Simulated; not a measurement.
The reference is AlAs in the zinc blende structure (space group F-43m, No. 216; a = 5.675 Å). Axes: x, y, z lie along the cube axes.

Perturbation: tensile biaxial strain of 3.56 % in the plane normal to [111], as in epitaxy on a mismatched substrate; the out-of-plane cell vector and the atoms relax.

Levels (PAW): PBEsol (420 eV, spin-orbit coupling left out); r2SCAN (500 eV, without spin-orbit coupling); HSE06 (420 eV, no spin-orbit coupling).

One geometry, relaxed with PBEsol, under each level:

```json
[
 {"level": "PBEsol", "band gap": "1.12 eV", "lowest conduction level above the VBM at special points": "F 1.12 eV; Γ 1.20 eV; T 1.21 eV; L 1.76 eV", "hole mass": "0.079 mₑ out of plane, 1.0 mₑ in plane (at Γ)", "pressure": "-3.33 GPa"},
 {"level": "r2SCAN", "band gap": "1.55 eV", "lowest conduction level above the VBM at special points": "F 1.55 eV; Γ 1.86 eV; T 1.71 eV; L 2.30 eV", "hole mass": "0.10 mₑ out of plane, 0.91 mₑ in plane (at Γ)", "pressure": "-3.40 GPa"},
 {"level": "HSE06", "band gap": "1.84 eV", "lowest conduction level above the VBM at special points": "F 1.84 eV; Γ 2.10 eV; T 1.98 eV", "hole mass": "–", "pressure": "–"}
]
```

Single points use the geometry relaxed with PBEsol. Their cutoffs differ, which shifts pressures a little. HSE06 was sampled on its mesh, a few special points and the semilocal edge points, so its gap is an upper bound. Masses are band curvatures over ±0.01 Å⁻¹ around the edge. Stability against distortions was not tested. Labels are those of the standard path for the cell's own space group.
